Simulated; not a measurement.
Take Mg3Sb2 (space group P-3m1, No. 164) as the base.

```
CELL_PARAMETERS angstrom
      4.55082     0.00000     0.00000
     -2.27541     3.94112     0.00000
      0.00000     0.00000     7.18056
ATOMIC_POSITIONS crystal
  Sb 0.33333 0.66667 0.22416
  Sb 0.66667 0.33333 0.77584
  Mg 0.00000 0.00000 0.00000
  Mg 0.33333 0.66667 0.63261
  Mg 0.66667 0.33333 0.36739
```

The other end (x = 1) is Mg$_{3}$Te$_{2}$ (space group P-3m1, No. 164; a hypothetical phase, not in the database extracts checked): 27.25 Å³/atom, gap zero; this end may not be an ambient phase.

Level of theory: plane-wave PAW DFT at the PBEsol level (unnamed code 420 eV), spin-orbit coupling left out.

Base values:

Volume per atom: 25.76 Å³

Modification: a fraction x = 0.25 of the Sb sites is given to Te, ordered in a cell of 10 atoms (starting symmetry Cm) and fully relaxed.

Tabulated Pauling electronegativity and covalent radius: Sb 2.05, 1.39 Å; Te 2.10, 1.38 Å.

Starting cell:

```yaml
crystal:
  lattice:
    - [-4.57271, 0.00000, 0.00000]
    - [0.00000, -7.92017, 0.00000]
    - [2.28636, 3.96008, 7.21511]
  atoms:
    - { symbol: Sb, position: [0.11208, 0.77875, 0.22416] }
    - { symbol: Sb, position: [0.61208, 0.27875, 0.22416] }
    - { symbol: Te, position: [0.88792, 0.22125, 0.77584] }
    - { symbol: Sb, position: [0.38792, 0.72125, 0.77584] }
    - { symbol: Mg, position: [0.00000, 0.00000, 0.00000] }
    - { symbol: Mg, position: [0.50000, 0.50000, 0.00000] }
    - { symbol: Mg, position: [0.31630, 0.98297, 0.63261] }
    - { symbol: Mg, position: [0.81630, 0.48297, 0.63261] }
    - { symbol: Mg, position: [0.68370, 0.01703, 0.36739] }
    - { symbol: Mg, position: [0.18370, 0.51703, 0.36739] }
```

What happens to the volume per atom?

The volume per atom goes up by 0.52 Å³ (25.76 Å³ → 26.28 Å³).

What happens to the mixing energy?

The mixing energy amounts to -0.02 eV/atom (to 0.01 eV only: unlike meshes or grids) (against an end that may be hypothetical).

These are small ordered cells, not random alloys; other orderings at the same x differ. Spin-orbit coupling, missing from the scalar runs, can matter with Sb. Whether these cells are dynamically stable was not tested. The final runs are not spin-polarised. An odd electron count without spin: Mg6Sb3Te. Mg3Te2 changed shape or symmetry markedly on relaxing and may have left the parent's structure type. The zero or small gap of Mg3Sb2 can change with the level of theory.
